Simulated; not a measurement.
SrO (rock salt type) under epitaxial strain on (001)

In-plane vectors held, the normal and the atoms relaxed at PBE; strains carry about 0.1 % of mesh error. Materials are held in the type named, stable or not.

Levels used, each named beside its values: PBE (plane waves to 420 eV, PAW); r2SCAN (plane waves to 500 eV, PAW); PBE with spin-orbit coupling (plane waves to 420 eV, PAW); HSE06 (plane waves to 420 eV, PAW); HSE06 with spin-orbit coupling (plane waves to 420 eV, PAW). Geometries and values that name no level are of the first. Values not marked SOC have no spin–orbit coupling; PBE gaps are too small against experiment. HSE06 ran on meshes of its own (6×6×4, 5×5×4, 5×5×3, 4×4×4); its edges and gaps are taken over the mesh and over extra points off it, mostly where PBE has its edges.

```json
[
 {"in-plane lattice of": "LiCl", "strain a1 (%)": "-0.87", "strain a2 (%)": "-0.87", "strain along the normal (%)": "+0.53", "PBE gap (eV)": "3.29", "HSE06 gap (eV)": "4.77", "HSE06+SOC gap (eV)": "–"},
 {"in-plane lattice of": "SrO +1 %", "strain a1 (%)": "+1.00", "strain a2 (%)": "+1.00", "strain along the normal (%)": "?", "PBE gap (eV)": "?", "HSE06 gap (eV)": "4.73", "HSE06+SOC gap (eV)": "4.72"},
 {"in-plane lattice of": "SrO +2 %", "strain a1 (%)": "+2.00", "strain a2 (%)": "+2.00", "strain along the normal (%)": "-1.13", "PBE gap (eV)": "3.20", "HSE06 gap (eV)": "4.67", "HSE06+SOC gap (eV)": "4.66"},
 {"in-plane lattice of": "LaN", "strain a1 (%)": "+2.21", "strain a2 (%)": "+2.21", "strain along the normal (%)": "-1.24", "PBE gap (eV)": "3.19", "HSE06 gap (eV)": "4.66", "HSE06+SOC gap (eV)": "–"},
 {"in-plane lattice of": "SrO +3 %", "strain a1 (%)": "+3.00", "strain a2 (%)": "+3.00", "strain along the normal (%)": "-1.64", "PBE gap (eV)": "3.14", "HSE06 gap (eV)": "4.61", "HSE06+SOC gap (eV)": "4.61"},
 {"in-plane lattice of": "BaO -3 %", "strain a1 (%)": "+4.07", "strain a2 (%)": "+4.07", "strain along the normal (%)": "-2.15", "PBE gap (eV)": "3.08", "HSE06 gap (eV)": "4.56", "HSE06+SOC gap (eV)": "4.55"},
 {"in-plane lattice of": "BaO -2 %", "strain a1 (%)": "+5.14", "strain a2 (%)": "+5.14", "strain along the normal (%)": "-2.64", "PBE gap (eV)": "3.02", "HSE06 gap (eV)": "4.50", "HSE06+SOC gap (eV)": "4.49"},
 {"in-plane lattice of": "BaO -1 %", "strain a1 (%)": "+6.21", "strain a2 (%)": "+6.21", "strain along the normal (%)": "-3.10", "PBE gap (eV)": "2.91", "HSE06 gap (eV)": "4.36", "HSE06+SOC gap (eV)": "4.35"},
 {"in-plane lattice of": "BaO", "strain a1 (%)": "+7.28", "strain a2 (%)": "+7.28", "strain along the normal (%)": "?", "PBE gap (eV)": "?", "HSE06 gap (eV)": "4.21", "HSE06+SOC gap (eV)": "4.20"}
]
```

Q: Some entries are withheld; supply them.

A: 
- BaO, PBE gap (eV): 2.76
- BaO, strain along the normal (%): -3.54
- SrO +1 %, strain along the normal (%): -0.58
- SrO +1 %, PBE gap (eV): 3.26
